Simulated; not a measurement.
Output of an unnamed-code run (abridged):

```
WARN dft: RAYON_NUM_THREADS=1 ignored (pool sized by the plan → 1); use --threads N
Pseudopotentials: kind: paw
Pseudopotential: Ca, paw, valence charge 10
Pseudopotential: Br, paw, valence charge 7
Crystal: 6 atoms, lattice volume = 203.658 Å³
Basis set: ecut = 420.4159175005146 eV, 4007 PW (Γ)
Bands: 30, of which v1, the nominal top of the filled ones, is band 24 counted from 1 (23 counted from 0)
Symmetry: 8 space group operations
Space group: Pnnm (ITA 58), of the structure as read, at distance tolerance 5.9e-5 Å
k-points: 12 of 45
PAW frozen core: Ca, regenerated for the run's functional, and the local potential with it
PAW frozen core: Br, regenerated for the run's functional, and the local potential with it
Initial density: superposition of atomic densities (neutral atoms: chi_scale 0, normalization atom), corrected by the library's trained network
Initial wavefunctions: pseudopotential atomic-orbital guess
Eigensolver: davidson
Functional: x = slater, c = lda
SCF iter   1: F=—  HF=-14332.718518 eV  |F-HF|=—  |Δ(HF+E_count)|=         —  Δρ=4.12e-3  dr2=2.27e-2  ethr=1.77e-3  ⟨swp⟩=7.5  Hψ=1558  notcnv=0  defer=42
all-band conjugate gradients solve this SCF's bands
preconditioner: auto → Resta (q_TF=auto, 2.144 Å⁻¹)
SCF iter   2: F=—  HF=-14332.716168 eV  |F-HF|=—  |Δ(HF+E_count)|=   2.35e-3  Δρ=2.33e-3  dr2=8.54e-3  ethr=4.74e-5  ⟨swp⟩=3.6  Hψ=667  notcnv=0  defer=48
SCF iter   3: F=—  HF=-14332.714867 eV  |F-HF|=—  |Δ(HF+E_count)|=   1.30e-3  Δρ=3.43e-4  dr2=2.99e-4  ethr=1.78e-5  ⟨swp⟩=2.6  Hψ=520  notcnv=0  defer=48
SCF iter   4: F=—  HF=-14332.714811 eV  |F-HF|=—  |Δ(HF+E_count)|=   5.68e-5  Δρ=1.19e-4  dr2=2.95e-5  ethr=6.24e-7  ⟨swp⟩=2.1  Hψ=512  notcnv=0  defer=47
SCF iter   5: F=—  HF=-14332.714821 eV  |F-HF|=—  |Δ(HF+E_count)|=   9.90e-6  Δρ=2.12e-5  dr2=1.50e-6  ethr=6.15e-8  ⟨swp⟩=2.1  Hψ=524  notcnv=0  defer=45
SCF iter   6: F=-14332.714822 eV  HF=-14332.714822 eV  |F-HF|=4.16e-8  |Δ(HF+E_count)|=   1.18e-6  Δρ=3.77e-6  dr2=5.09e-8  ethr=2.08e-10  ⟨swp⟩=16.2  Hψ=2953  notcnv=0
SCF 1 converged in 6 iterations: F = -14332.714822 eV  dr2 = 5.09e-8
SCF converged after 6 iterations
Free energy (F): -14332.714822 eV
Harris-Foulkes:  -14332.714822 eV  (|F-HF|=4.16e-8)
Internal energy: -14332.714822 eV  (E = F + TS)
E sigma→0 (E₀):  -14332.714822 eV
Fermi energy:    1.621226 eV
--- Per-component energies (eV) ---
  E_band       = -452.802353
  E_kinetic    = 1088.799229
  E_local      = -2818.450773  (includes V_loc(G=0)·N_el)
  E_nonlocal   = 420.391105
  E_hartree    = 898.446233
  E_xc         = -1316.179011
  E_vxc        = -760.403564  (∫ρ·V_xc dr)
  E_paw        = -10274.851644  (= ΣΔE_a)
  E_vpaw       = -180.035172  (= ΣTr[D̂ρ^β])
  E_aug_tail   = -0.000010  (compensation charges beyond the density's cutoff)
  E_ewald      = -2332.262328
  E_core_change = 1.392377  (= ΣΔE_core)
  E_smearing   = -0.000000  (= −TS)
  E_closure    = 0.000000  (closes the sum)
  Σ components = -14332.714822   (vs F -14332.714822, Δ=0.00e0)
--- Forces (eV/Å), atoms counted from 1 ---
  atom   1  Ca     0.00000000    -0.00000000     0.00000000
  atom   2  Ca     0.00000000     0.00000000     0.00000000
  atom   3  Br     0.09544989     0.04409756    -0.00000000
  atom   4  Br    -0.09544989    -0.04409756     0.00000000
  atom   5  Br     0.09544989    -0.04409756    -0.00000000
  atom   6  Br    -0.09544989     0.04409756     0.00000000
  max |Σ_I F_I| component: 1.39e-17 eV/Å
--- Stress (GPa, compression-positive) ---
       -2.683776      -0.000000       0.000000
       -0.000000      -2.658866       0.000000
        0.000000       0.000000      -3.054941
  P = ⅓ Tr σ = -2.7992 GPa (-27.992 kbar)
  The stress holds the Pulay correction. Without it, at fixed plane waves, as pw.x and ABINIT print it: P = -2.8172 GPa
--- Band table (eV; the first three rows and the last of 12) ---
  k-point 0: bands = ["-37.2678", "-37.2673", "-18.5427", "-18.5410", "-18.5187", "-18.5174", "-18.5090", "-18.5060", "-11.6262", "-11.2874", "-11.2303", "-11.2226", "-1.2736", "-0.1794", "-0.1505", "0.0416", "0.3693", "0.4317", "0.4721", "0.4974", [...]
  k-point 1: bands = ["-37.2673", "-37.2669", "-18.5372", "-18.5352", "-18.5264", "-18.5242", "-18.5177", "-18.5161", "-11.5490", "-11.2716", "-11.2391", "-11.2328", "-1.0874", "-0.1238", "-0.0184", "-0.0160", "0.1170", "0.2257", "0.5159", "0.5617", [...]
  k-point 2: bands = ["-37.2664", "-37.2663", "-18.5541", "-18.5534", "-18.5283", "-18.5269", "-18.5153", "-18.5140", "-11.3882", "-11.2801", "-11.2527", "-11.2503", "-0.6682", "-0.2560", "-0.2271", "-0.1281", "-0.0009", "0.1279", "0.4704", [...]
  k-point 11: bands = ["-37.2664", "-37.2663", "-18.5567", "-18.5538", "-18.5278", "-18.5240", "-18.5153", "-18.5145", "-11.3344", "-11.2974", "-11.2736", "-11.2653", "-0.8251", "-0.7107", "-0.3097", "-0.2834", "0.1689", "0.3562", "0.4695", [...]
```

The structure:

```
CELL_PARAMETERS angstrom
      6.68825     0.00000     0.00000
      0.00000     6.94006     0.00000
      0.00000     0.00000     4.38760
ATOMIC_POSITIONS crystal
  Ca 0.00000 0.00000 0.00000
  Ca 0.50000 0.50000 0.50000
  Br 0.27545 0.32747 0.00000
  Br 0.72455 0.67253 0.00000
  Br 0.77545 0.17253 0.50000
  Br 0.22455 0.82747 0.50000
```

Problem. Write an input that gives this output.

Solution. Other spellings and defaults could give the same log, and not every line can be read from it. The input that was run (DFT, LDA (PW92), plane waves, default PAW files made with PBE):

Unnamed-code input:
```yaml
crystal:
  lattice:
    - [6.688245, 0.000000, 0.000000]
    - [0.000000, 6.940058, 0.000000]
    - [0.000000, 0.000000, 4.387599]
  atoms:
    - { symbol: Ca, position_ang: [0.000000, 0.000000, 0.000000] }
    - { symbol: Ca, position_ang: [3.344123, 3.470029, 2.193799] }
    - { symbol: Br, position_ang: [1.842277, 2.272661, 0.000000] }
    - { symbol: Br, position_ang: [4.845968, 4.667397, 0.000000] }
    - { symbol: Br, position_ang: [5.186400, 1.197368, 2.193799] }
    - { symbol: Br, position_ang: [1.501845, 5.742690, 2.193799] }
basis:
  ecutwfc: 30.9 Ry
kpoints:
  mp_grid:
    grid: [3, 3, 5]
hamiltonian:
  xc: lda
  pseudopotentials:
    kind: paw
scf:
  occupations:
    method: fixed
output:
  forces: true
  eigenvalues: true
  stress: true
```

The starting cell comes from a database of computed structures (which also holds hypothetical and non-ambient phases and stackings), without a prior relaxation at this level. Its lattice was rescaled by up to half a per cent. The unnamed code's pressure includes its estimate of the finite-basis (Pulay) stress.

The unnamed code is a first-principles code.
